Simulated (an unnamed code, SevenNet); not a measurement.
## MgSe (P6₃mc, No. 186, 4 atoms in the cell; start mp-1018040; another space group than a measured phase of this formula): properties by level of theory

| level (code) | lattice parameter a (Å) | lattice parameter c (Å) |
|---|---|---|
| SevenNet-l3i5 | 4.259 | 6.875 |
| PBEsol (unnamed code) | 4.219 | 6.785 |
| r²SCAN (unnamed code) | 4.222 | 6.815 |
| r²SCAN+rVV10 (unnamed code) | 4.209 | 6.791 |

Caveats: the relaxation could not lower the start's symmetry, so the cell can be a saddle point above a distorted one (SevenNet-l3i5). The unnamed code's density-functional and Hartree–Fock values are scalar-relativistic unless marked +SOC, with PAW data made under PBE.

The computed numbers hold no vibrational or temperature effects.

A start named mp-… is a Materials Project structure, which need not be a measured phase.

The unnamed code is a program for electronic structure.
